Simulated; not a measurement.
Time series of an NVE run of CdTe (zinc blende), cell Cd32Te32, with the crystal as the starting point [in the run: it stayed crystalline; density 5.32 g/cm³, volume +10 % from the start crystal's, which was set at a = 6.48 Å, below PBE's own lattice constant, so this is not thermal expansion alone]. Calculation: PBE, large-core Te (plane waves, PAW). Free energies are counted from the first row's. On the run's last frame a denser k-mesh moved the forces by 0.022 eV/Å rms, the static pressure by -0.20 GPa and the free energy by -26 meV/atom, which is about how far such values are converged.

```csv
t (fs),F − F0 (eV),E_kin (eV),P (GPa)
0.0,0.000,8.496,-0.15
64.0,1.826,6.673,0.29
128.0,0.515,7.981,-0.19
192.0,1.001,7.496,-0.27
256.0,0.659,7.838,-0.08
320.0,0.496,8.000,0.19
384.0,1.235,7.263,0.21
448.0,0.171,8.323,-0.01
512.0,0.490,8.005,0.08
576.0,0.877,7.618,0.00
640.0,1.108,7.389,-0.13
704.0,1.508,6.989,0.03
768.0,0.654,7.840,0.17
832.0,0.388,8.106,0.39
896.0,0.032,8.464,0.25
960.0,0.391,8.106,0.21
1024.0,0.447,8.049,0.12
1088.0,0.156,8.338,0.03
1152.0,1.142,7.355,0.17
1216.0,0.608,7.888,0.00
1280.0,1.149,7.347,0.17
1344.0,0.286,8.207,0.21
1408.0,1.461,7.038,0.49
1472.0,0.588,7.909,-0.04
1536.0,0.705,7.791,0.09
1600.0,0.750,7.745,0.19
1664.0,0.601,7.896,0.28
1728.0,0.479,8.016,0.20
1792.0,0.328,8.167,-0.02
1856.0,0.119,8.377,-0.26
1920.0,1.468,7.029,0.13
1984.0,0.339,8.155,0.18
2048.0,1.255,7.241,0.25
2112.0,0.518,7.978,-0.01
2176.0,1.009,7.488,0.16
2240.0,-0.141,8.636,0.02
2304.0,0.287,8.210,0.30
2368.0,0.124,8.371,0.14
2432.0,1.193,7.304,0.08
2496.0,1.499,6.998,0.04
2560.0,0.468,8.028,-0.13
2624.0,0.145,8.351,0.00
2688.0,0.203,8.293,0.05
2752.0,0.386,8.108,0.24
2816.0,0.649,7.844,0.04
2880.0,1.299,7.198,0.13
2944.0,0.672,7.824,0.09
3008.0,0.544,7.951,0.27
3072.0,0.079,8.415,0.15
3136.0,-0.283,8.777,0.13
3200.0,0.863,7.632,0.17
3264.0,0.428,8.066,0.03
3328.0,1.594,6.903,0.29
```

Task: Estimate the mean temperature and pressure of the run and judge its energy conservation.

Result: With 3N − 3 = 189 degrees of freedom, T = 2⟨E_kin⟩/((3N − 3)k_B) = 961 ± 4 K over all steps; mean pressure 0.11 ± 0.03 GPa; F + E_kin drifts by 0.00 meV/atom per ps, negligible against the kinetic energy.
